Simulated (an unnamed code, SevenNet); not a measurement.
## Lattice parameter a of GaSe (P-6m2, No. 187) at several levels of theory

No measured value is used here.

```tsv
level (code)	value (Å)
SevenNet-l3i5	3.820
LDA (unnamed code)	3.714
PBE (unnamed code)	3.815
PBEsol (unnamed code)	3.747
r²SCAN (unnamed code)	3.772
```

PBE: the cell's volume is over a tenth larger than the published one, mainly because the layers lie too far apart along c: GaSe is layered, and PBE lacks the van der Waals attraction between the layers. Cutoffs differ between the levels. The unnamed code's density-functional and Hartree–Fock values are scalar-relativistic unless marked +SOC, with PAW data made under PBE.

Machine-learned potentials (SevenNet-l3i5) are trained on DFT data: a solid inside that data is no test of them.

The unnamed code is an electronic-structure program.
